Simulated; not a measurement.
# A computed series for LiOsO3: pressure series

Start from LiOsO$_{3}$ (space group R3c, No. 161; a = 5.030 Å, c = 13.219 Å (hexagonal axes)).

Cell and atoms are relaxed at each pressure.

Calculations: PBEsol (PAW; 420 eV plane waves; no spin-orbit coupling).

Notes on the quantities. enthalpy: H = E + PV relative to the base's energy.

```csv
case,enthalpy,density
base,–,8.43 g/cm³
P = −2 GPa,-0.12 eV/atom,8.33 g/cm³
P = −1 GPa,(withheld),(withheld)
P = 0.3 GPa,+0.02 eV/atom,8.45 g/cm³
P = 0.7 GPa,+0.04 eV/atom,8.47 g/cm³
P = 1.5 GPa,+0.09 eV/atom,8.51 g/cm³
P = 3 GPa,+0.18 eV/atom,8.58 g/cm³
P = 5 GPa,+0.30 eV/atom,8.67 g/cm³
P = 7.5 GPa,+0.44 eV/atom,8.79 g/cm³
P = 10 GPa,+0.59 eV/atom,8.90 g/cm³
```

**Question.** Some entries are withheld; estimate them.

**Answer.** 
- P = −1 GPa, enthalpy: -0.06 eV/atom
- P = −1 GPa, density: 8.39 g/cm³

Relaxations keep the symmetry of their start, so a distortion to a lower symmetry or another phase is not found. Starting moments died away in a run here; a magnetic solution may still exist. No Hubbard U is applied, and the spin state is the run's own (LiOsO3 without spin polarisation). The base comes out metallic, as LiOsO3 is in experiment.
